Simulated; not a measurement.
zinc blende GaAs, (110) cell, strained to InP (held in plane at the lattice of InP): strain +3.74 and +3.66 % in plane, -1.51 % along the normal after relaxing.

```yaml
crystal:
  lattice:
    - [4.21475, 0.00000, 0.00000]
    - [0.00000, 5.95575, 0.00000]
    - [0.00000, 0.00000, 4.00146]
  atoms:
    - { symbol: Ga, position: [0.00000, 0.00266, 0.00000] }
    - { symbol: As, position: [0.50000, 0.24734, 0.00000] }
    - { symbol: Ga, position: [0.50000, 0.50266, 0.50000] }
    - { symbol: As, position: [0.00000, 0.74734, 0.50000] }
```

Methods: PBE (plane waves to 420 eV, PAW); r2SCAN (plane waves to 500 eV, PAW); PBE with spin-orbit coupling (plane waves to 420 eV, PAW); HSE06 (plane waves to 420 eV, PAW); HSE06 with spin-orbit coupling (plane waves to 420 eV, PAW). Geometries and values that name no level are of the first. Values not marked SOC have no spin–orbit coupling; PBE gaps are too small against experiment. Its k-point mesh 7×5×8, Fermi–Dirac width 0.01 eV. HSE06 ran on meshes of its own (5×4×5, 4×3×4); its edges and gaps are taken over the mesh and over extra points off it, mostly where PBE has its edges.

All levels ran on one geometry.

| level | mesh | gap (eV) | valence edge over the mean potential (eV) | conduction edge (eV) |
|---|---|---|---|---|
| PBE | 7×5×8 | under 0.05 | – | – |
| r2SCAN | 7×5×8 | under 0.05 | – | – |
| HSE06 | 5×4×5 | 0.29 | 1.03 | 1.32 |
| PBE+SOC | 7×5×8 | under 0.05 | – | – |
| HSE06+SOC | 4×3×4 | 0.26 | 1.08 | 1.34 |
